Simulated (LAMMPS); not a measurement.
Melts of Ag (fcc) with 25 % of Ag sites Pt cooled to 300 K at several rates.

Method: classical MD, pair style eam, the elements' _u3.eam files (universal-3 set of Foiles, Baskes and Daw) (LAMMPS).

```
cooling rate (K/s)  energy above the crystal         state                  density  coordination number of Ag by Pt       rough cost
------------------  ------------------------  ------------  -----------------------  -------------------------------  ---------------
1e+12                          0.062 eV/atom  part-ordered  12.8 g/cm³ (one sample)         3.13 (counted to 3.58 Å)  50 core-minutes
1e+13                          0.083 eV/atom         glass  12.7 g/cm³ (one sample)         3.08 (counted to 3.62 Å)   7 core-minutes
1e+14                          0.083 eV/atom         glass  12.7 g/cm³ (one sample)         3.08 (counted to 3.62 Å)   4 core-minutes
```

Costs are rough and include melting and analysis.

Caution (row 1e+12): the cell keeps the atom count and shape of the starting crystal, which eases freezing. The sample is still a disordered solid, not a finished crystal: its energy is nearer the glasses' than the crystal's.
